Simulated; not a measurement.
Take LaOF (space group P4/nmm, No. 129; a = 4.0401 Å, c = 5.7779 Å; a cell from a computed database, its experimental status unchecked) as the base. Axes: x, y, z lie along a, b, c of the conventional cell.

Perturbation: uniaxial stress, 8 GPa compression along x, with the cell and atoms free to relax against it.

Levels (PAW): PBEsol (420 eV, scalar-relativistic without spin-orbit coupling); r2SCAN (500 eV, no spin-orbit coupling).

The geometry is relaxed with PBEsol.

```
Item                          Result
--------------------------  --------
PBEsol pressure             2.67 GPa
PBEsol smallest direct gap   4.74 eV
PBEsol band gap              4.65 eV
```

With r2SCAN at the same geometry, the pressure increases by 3.577 GPa (2.67 GPa → 6.24 GPa); the smallest direct gap increases by 0.495 eV, from 4.74 eV to 5.23 eV; the band gap grows by 0.50 eV to 5.15 eV.

Single points use the geometry relaxed with PBEsol. Their cutoffs differ, which shifts pressures a little. Load acts through the strain it causes; cell and atoms are relaxed under it. Stability under load was not tested beyond the relaxation.
